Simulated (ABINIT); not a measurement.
Checking a run of ABINIT on the (100) slab of Hf (cut from a parent of space group no. 194; 4 atoms in the cell). The aim is a self-consistent single point with DFT, PBE, plane waves, norm-conserving pseudopotentials (PseudoDojo nc-sr-05 PBE standard).

Cell that was meant: a = 3.1633 Å, b = 4.9991 Å, c = 16.6078 Å, α = 90.00°, β = 90.00°, γ = 90.00°.

Part of the input:

```
tsmear 0.1 eV
nband 31
kptopt 1
ngkpt 1 1 1
nshiftk 1
shiftk 0 0 0
nstep 60
```

The program printed (abridged):

```
 Symmetries : space group Pm m n (# 59); Bravais oP (primitive ortho.)

 -outvars: echo values of preprocessed input variables --------
   [... lines left out ...]
 Unit cell volume ucvol=  1.7723419E+03 bohr^3
 Angles (23,13,12)=  9.00000000E+01  9.00000000E+01  9.00000000E+01 degrees

 getcut: wavevector=  0.0000  0.0000  0.0000  ngfft=  30  48 160
         ecut(hartree)=     29.000   => boxcut(ratio)=   2.07021

12 -101130 3 -1 1656                          pspcod,pspxc,lmax,lloc,mmax
     nproj     2     2     2     2

   4.21330634E+03                                ecore*ucvol(ha*bohr**3)

_setup2: Arith. and geom. avg. npw (full set) are   13261.000   13261.000
--- !BeginCycle
solver: {iscf: 7, nstep: 60, nline: 4, wfoptalg: 0, }
tolerances: {toldfe: 1.00E-09, }
...

     iter   Etot(hartree)      deltaE(h)  residm     vres2
 ETOT  1  -225.34984190468    -2.253E+02 9.796E-02 8.956E+03
 ETOT  2  -225.50752312793    -1.577E-01 5.439E-03 2.600E+03
 ETOT  3  -225.64555889747    -1.380E-01 5.218E-03 2.883E+03
 ETOT  4  -225.69036877271    -4.481E-02 8.250E-04 1.085E+03
 ETOT  5  -225.70545549265    -1.509E-02 1.643E-04 2.513E+02
   [... 20 lines left out ...]
 ETOT 26  -225.70792651978    -4.887E-09 3.975E-10 9.822E-04
 ETOT 27  -225.70792654491    -2.513E-08 9.629E-11 1.712E-04
 ETOT 28  -225.70792654575    -8.455E-10 3.811E-11 1.861E-05
 ETOT 29  -225.70792654559     1.660E-10 1.368E-11 5.744E-06
 At SCF step   29, etot is converged :
  for the second time, diff in etot=  1.660E-10 < toldfe=  1.000E-09

 Cartesian components of stress tensor (hartree/bohr^3)
  sigma(1 1)=  4.00085238E-04  sigma(3 2)=  0.00000000E+00
  sigma(2 2)= -1.49710605E-04  sigma(3 1)=  0.00000000E+00
  sigma(3 3)= -1.84016845E-05  sigma(2 1)=  0.00000000E+00

 ----iterations are completed or convergence reached----

 reduced coordinates (array xred) for    4 atoms
       0.250000000000      0.250000000000      0.472254000000
       0.250000000000      0.750000000000      0.361276000000
       0.750000000000      0.250000000000      0.638724000000
       0.750000000000      0.750000000000      0.527746000000
 cartesian forces (eV/Angstrom) at end:
   [... lines left out ...]
 Fermi (or HOMO) energy (hartree) =   0.06141   Average Vxc (hartree)=  -0.19940
total_energy        : -2.25707926545587E+02
   [... lines left out ...]
total_energy_eV     : -6.14182502947665E+03
band_energy         : -4.42300332194696E+01
...

-Cartesian components of stress tensor (GPa)         [Pressure= -2.2750E+00 GPa]
- sigma(1 1)=  1.17709121E+01  sigma(3 2)=  0.00000000E+00
- sigma(2 2)= -4.40463733E+00  sigma(3 1)=  0.00000000E+00
- sigma(3 3)= -5.41396160E-01  sigma(2 1)=  0.00000000E+00

 Calculation completed.
```

Q: Can these results be used? Check the input.

A: The run is not sound. The fault is a single k-point for a small metallic cell. One k-point cannot sample the Fermi surface of a small cell. To fix it, use a converged k-point mesh. The run converged in 29 iterations without an error; against the sound input the free energy drops by 1.53 eV/atom and the largest force goes from 1.562 to 2.222 eV/Å.

An input that runs soundly differs in these lines (not the only fix; some lines may just follow from the change or write a value another way):
```diff
-ngkpt 1 1 1
+ngkpt 5 3 1
```

With that input, the run converged in 26 iterations: free energy E − TS -6135.70 eV; Fermi level (on the code's own zero) 1.25 eV; pressure averaged over the cell with its vacuum -3.15 GPa; largest force (vector length) 1.562 eV/Å (DFT, PBE, plane waves, norm-conserving pseudopotentials (PseudoDojo nc-sr-05 PBE standard)).

On the sound input: the starting cell comes from a database of computed structures (which also holds hypothetical and non-ambient phases and stackings), without a prior relaxation at this level. The slab is cut from that crystal, and its faces are unrelaxed. Its lattice was rescaled in the plane by a random factor within 2.5 % of one. Forces in this geometry exceed 1 eV/Å. Without a gap this mesh is coarse (it stands for a supercell whose shortest in-plane vector is 15 Å).
